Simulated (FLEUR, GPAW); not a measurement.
A GPAW input for a self-consistent single point of HgI (I4/mmm, 4 atoms in the cell) (DFT LDA (Perdew-Wang 92), plane waves, GPAW PAW datasets LDA (gpaw-data 1.0.1)):

```python
from ase import Atoms
from ase.units import GPa
from gpaw import GPAW, PW, FermiDirac

atoms = Atoms(['Hg', 'Hg', 'I', 'I'],
              cell=[[-2.535220, 2.535220, 5.885840],
                    [2.535220, -2.535220, 5.885840],
                    [2.535220, 2.535220, -5.885840]],
              positions=[[-0.000000, 0.000000, 10.458431],
                         [-0.000000, 0.000000, 1.313249],
                         [0.000000, -0.000000, 7.703623],
                         [-0.000000, 0.000000, 4.068057]],
              pbc=True)

calc = GPAW(mode=PW(550),
            xc='LDA',
            kpts=(5, 5, 5),
            occupations=FermiDirac(0.02),
            nbands=-6,
            convergence={'density': 1e-05, 'bands': -4},
            symmetry={'symmorphic': False, 'tolerance': 0.0005},
            maxiter=120,
            txt='-')

atoms.calc = calc

energy = atoms.get_potential_energy()
print('Energy (eV):', round(energy, 6))
forces = atoms.get_forces()
print('Forces (eV/Ang):')
print(forces.round(5))
stress = atoms.get_stress()
print('Stress (GPa, Voigt):', (stress / GPa).round(4))
```

**Question.** Write the same calculation as an input for FLEUR.

**Answer.** One input that does it for the energy and forces (others would too); unlike the GPAW script, it gives no stress:

Input of the input generator:

```
HgI FLAPW
&input film=f /
-4.7908714657 4.7908714657 11.1226256134
4.7908714657 -4.7908714657 11.1226256134
4.7908714657 4.7908714657 -11.1226256134
1.0
1.0 1.0 1.0

4
80 0.8884400000 0.8884400000 0.0000000000
80 0.1115600000 0.1115600000 0.0000000000
53 0.6544200000 0.6544200000 0.0000000000
53 0.3455800000 0.3455800000 0.0000000000

&comp jspins=1 /
&exco xctyp='pz' /
&kpt div1=5 div2=5 div3=5 /
&end /
```

```xml
<?xml version="1.0" encoding="UTF-8" standalone="no"?>
<fleurInput fleurInputVersion="0.39">
   <comment>
      HgI FLAPW                                                                                           
   </comment>
   <calculationSetup>
      <cutoffs Kmax="4.4" Gmax="17.6" GmaxXC="17.6" numbands="0"/>
      <scfLoop itmax="100" minDistance="0.00001" maxIterBroyd="40" imix="Anderson" alpha="0.05" precondParam="0.0" spinf="2.0"/>
      <coreElectrons ctail="T" frcor="F" kcrel="0" coretail_lmax="0"/>
      <xcFunctional name="pz" relativisticCorrections="F"/>
      <magnetism jspins="1"/>
      <soc l_soc="F" theta="0.0" phi="0.0" spav="F"/>
      <expertModes spex="0" secvar="F"/>
      <geometryOptimization l_f="T" forcealpha="1.0" forcemix="BFGS" epsdisp="0.00001" epsforce="0.00001"/>
      <ldaU l_linMix="F" mixParam="0.05" spinf="1.0"/>
   </calculationSetup>
   <cell>
      <bzIntegration valenceElectrons="70.0" mode="hist" fermiSmearingEnergy="0.00073499">
         <kPointListSelection listName="default-1"/>
         <!-- k-points included here -->
         <xi:include xmlns:xi="http://www.w3.org/2001/XInclude" href="kpts.xml"> </xi:include>
      </bzIntegration>
      <!-- symmetry operations included here -->
      <xi:include xmlns:xi="http://www.w3.org/2001/XInclude" href="sym.xml"> </xi:include>
      <bulkLattice scale="1.0">
         <bravaisMatrix>
            <row-1>   -4.7908714657000004     4.7908714657000004    11.1226256134000003</row-1>
            <row-2>    4.7908714657000004    -4.7908714657000004    11.1226256134000003</row-2>
            <row-3>    4.7908714657000004     4.7908714657000004   -11.1226256134000003</row-3>
         </bravaisMatrix>
      </bulkLattice>
   </cell>
   <atomSpecies>
      <species name="Mercury (Hg)" element="Hg" atomicNumber="80">
         <mtSphere radius="2.27" gridPoints="801" logIncrement="0.017"/>
         <atomicCutoffs lmax="10" lnonsphr="8"/>
         <electronConfig flipSpins="F">
            <coreConfig>(1s1/2) (2s1/2) (2p1/2) (2p3/2) (3s1/2) (3p1/2) (3p3/2) (4s1/2) (3d3/2) (3d5/2) (4p1/2) (4p3/2) (5s1/2) (4d3/2) (4d5/2) (4f5/2) (4f7/2)</coreConfig>
            <valenceConfig>(5p1/2) (5p3/2) (6s1/2) (5d3/2) (5d5/2)</valenceConfig>
         </electronConfig>
         <energyParameters s="6" p="6" d="5" f="5"/>
         <lo type="SCLO" l="1" n="5" eDeriv="0"/>
         <lo type="HELO" l="2" n="6" eDeriv="0"/>
      </species>
      <species name="Iodine (I)" element="I" atomicNumber="53">
         <mtSphere radius="2.50" gridPoints="879" logIncrement="0.015"/>
         <atomicCutoffs lmax="10" lnonsphr="8"/>
         <electronConfig flipSpins="F">
            <coreConfig>(1s1/2) (2s1/2) (2p1/2) (2p3/2) (3s1/2) (3p1/2) (3p3/2) (4s1/2) (3d3/2) (3d5/2) (4p1/2) (4p3/2)</coreConfig>
            <valenceConfig>(5s1/2) (4d3/2) (4d5/2) (5p1/2) (5p3/2)</valenceConfig>
            <stateOccupation state="(5p1/2)" spinUp="0.8333333333333" spinDown="0.8333333333333"/>
            <stateOccupation state="(5p3/2)" spinUp="1.6666666666667" spinDown="1.6666666666667"/>
         </electronConfig>
         <energyParameters s="5" p="5" d="5" f="4"/>
         <lo type="SCLO" l="2" n="4" eDeriv="0"/>
      </species>
   </atomSpecies>
   <atomGroups>
      <atomGroup species="Mercury (Hg)">
         <relPos label="                   1">-.1115600000 -.1115600000 .0000000000</relPos>
         <relPos label="                   2">.1115600000 .1115600000 .0000000000</relPos>
         <force calculate="T" relaxXYZ="TTT"/>
      </atomGroup>
      <atomGroup species="Iodine (I)">
         <relPos label="                   3">-.3455800000 -.3455800000 .0000000000</relPos>
         <relPos label="                   4">.3455800000 .3455800000 .0000000000</relPos>
         <force calculate="T" relaxXYZ="TTT"/>
      </atomGroup>
   </atomGroups>
   <output dos="F" band="F" slice="F">
      <checks vchk="F" cdinf="F"/>
      <bandDOS minEnergy="-.5*Htr" maxEnergy="0.5*Htr" sigma="0.015" storeEVData="T"/>
      <vacuumDOS vacdos="F" integ="F" star="F" nstars="0" locx1="0.0" locy1="0.0" locx2="0.0" locy2="0.0" nstm="0" tworkf="0.0"/>
      <unfoldingBand unfoldBand="F" supercellX="1" supercellY="1" supercellZ="1"/>
      <plotting iplot="0" polar="F">
         <plot TwoD="T" vec1="  1.0  0.0  0.0" vec2="  0.0  1.0  0.0" vec3="  0.0  0.0  1.0" zero="  0.0  0.0  0.0" file="plot"/>
      </plotting>
      <chargeDensitySlicing numkpt="0" minEigenval="0.0" maxEigenval="0.0" nnne="0" pallst="F"/>
      <specialOutput eonly="F"/>
      <magneticCircularDichroism mcd="F" energyLo="-10.0" energyUp="0.0"/>
   </output>
  <!-- We include the file relax.xml here to enable relaxations (see documentation) -->
  <xi:include xmlns:xi="http://www.w3.org/2001/XInclude" href="relax.xml"> <xi:fallback/> </xi:include>
</fleurInput>
```

Basis, cutoffs, solver keys and any potentials are the target program's own. This input uses DFT, LDA (Perdew-Zunger), all-electron FLAPW (FLEUR), scalar-relativistic valence. LDA parametrisations can differ slightly between programs.

The starting cell comes from a database of computed structures (which also holds hypothetical and non-ambient phases and stackings), without a prior relaxation at this level.
